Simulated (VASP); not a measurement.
# LiCl: band gap against strain

LiCl (rock salt, Fm-3m, 16.211 Å³/atom and stress up to 0.02 GPa in the relaxed cell, cube axes along x, y and z) under an engineering shear γ in the xy plane. PBEsol in VASP (plane waves, PAW), 600 eV, 10×10×10 Γ-centred mesh, Gaussian smearing 0.05 eV; ions are relaxed, or left where forces stay under 0.02 eV/Å, within the symmetry of each cell. Gaps are the smallest on the run's k-mesh, which can miss an edge that lies off it, without spin-orbit coupling; in all rows the valence edge lies at Γ and the conduction edge at Γ.

Here s stands for strain and Eg for gap.

```
strain (%)  gap (eV)
----------  --------
0.00           6.367
0.50           6.352
1.00           6.335
1.50           6.318
3.00               ?
```

Task: Fit Eg against s with a straight line, and predict the withheld value at s = 3.00.

Result: Means: s 0.75000, Eg 6.3430. About the means, the sum of products is -0.041000 and the sum of squares of s is 1.2500; the slope is their ratio. Least squares gives Eg = 6.3676 - 0.03280·s. Residuals (row less fit): -0.0006, 0.0008, 0.0002, -0.0004; standard error 0.0008 (degrees of freedom: 2). Over these rows the gap moves by -3.28 ± 0.07 eV per unit strain. In a cubic crystal a shear of opposite sign gives the same gap, so this slope holds for positive γ only: the shear splits the degenerate valence edge at Γ, and the gap has a kink at zero. At the withheld row, Eg = 6.3676 - 0.03280 × 3.0 = 6.2692 eV. The calculation gives 6.265 eV, 0.0042 eV below the prediction (4.1 % of the range of Eg with the withheld row included). The row lies outside the fitted rows, so this is an extrapolation. From the scatter of the fitted rows alone, a prediction at this place has a standard error of 0.0018 eV, so the miss is 2.3 times that.

A polynomial of degree 2 through the 6 other runs of the series gives 6.265 there, so most of the miss is curvature that the fit leaves out. Rows are the converged runs of the series near zero and its far end, less any whose ions stayed unrelaxed beside relaxed ones; series whose fitted rows scatter by over a few per cent of the range, as at a crossing or softening among them, aren't shown in this form. Most that stay on the fit to the last digits aren't either.
